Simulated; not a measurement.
Take CuI in the zinc blende structure (space group F-43m, No. 216; a = 5.8619 Å) as the base.

Structures relaxed with LDA (plane waves to 420 eV, PAW, no SOC).

Base:

Simulated powder pattern, Cu Kα1, λ = 1.54056 Å (kinematic, ideal powder, no thermal factors, no anomalous dispersion; the 14 strongest lines at most, above 2 %, up to 2θ = 90°):

```csv
2θ (°),I/Imax (%),hkl
26.31,100,(111)
30.47,7.7,(200)
43.64,69,(220)
51.68,45,(311)
54.16,2.1,(222)
63.42,11,(400)
69.89,18,(331)
71.98,3.0,(420)
80.14,22,(422)
86.13,14,(333)
```

One thing is altered: every lattice vector is shortened by 2.50 %, atoms relaxed at fixed cell.

Problem. Where do the lines fall after the change?

Solution. 
Simulated powder pattern, Cu Kα1, λ = 1.54056 Å (kinematic, ideal powder, no thermal factors, no anomalous dispersion; the 14 strongest lines at most, above 2 %, up to 2θ = 90°):

```json
[
 {"2θ (°)": "27.00", "I/Imax (%)": "100", "hkl": "(111)"},
 {"2θ (°)": "31.27", "I/Imax (%)": "7.7", "hkl": "(200)"},
 {"2θ (°)": "44.82", "I/Imax (%)": "68", "hkl": "(220)"},
 {"2θ (°)": "53.10", "I/Imax (%)": "44", "hkl": "(311)"},
 {"2θ (°)": "55.66", "I/Imax (%)": "2.1", "hkl": "(222)"},
 {"2θ (°)": "65.24", "I/Imax (%)": "11", "hkl": "(400)"},
 {"2θ (°)": "71.95", "I/Imax (%)": "18", "hkl": "(331)"},
 {"2θ (°)": "74.13", "I/Imax (%)": "3.0", "hkl": "(420)"},
 {"2θ (°)": "82.64", "I/Imax (%)": "22", "hkl": "(422)"},
 {"2θ (°)": "88.90", "I/Imax (%)": "14", "hkl": "(511)"}
]
```

The indices refer to the base's conventional cell; one index is shown for lines that coincide.

The cells carry an imposed strain or load. Whether these cells are dynamically stable was not tested. All final runs are without spin polarisation.

The program is a quantum-chemistry and plane-wave code.
